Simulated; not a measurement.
Base system: HgS in the zinc blende structure (space group F-43m, No. 216; a = 5.812 Å). Axes: x, y, z lie along the cube axes.

Method: LDA (PAW, spin-orbit coupling left out).

Strains are applied to the cell and any free atomic positions relax.

One change was made to it. Results:

```json
[
 {"quantity": "pressure (mean of the normal stresses, compression positive)", "base": "0.0 GPa", "after": "-0.3 GPa"},
 {"quantity": "shortest interatomic distance", "base": "2.517 Å", "after": "2.521 Å"},
 {"quantity": "energy relative to the base (free energy F)", "base": "0 meV/atom", "after": "+0.1 meV/atom"}
]
```

Question: Name the change that was made.
A. uniaxial strain ε_zz = −0.50 %
B. uniaxial strain ε_zz = +0.50 %
C. uniaxial strain ε_zz = +2.50 %

Answer: B, uniaxial strain ε_zz = +0.50 %. For comparison, the pressure in the other runs: uniaxial strain ε_zz = +2.50 % gives -1.6 GPa; uniaxial strain ε_zz = −0.50 % gives 0.3 GPa.

A case with no gap was solved on a k-mesh chosen for an insulator, which is coarse for it. No phonon test of stability was made. All final runs are without spin polarisation.
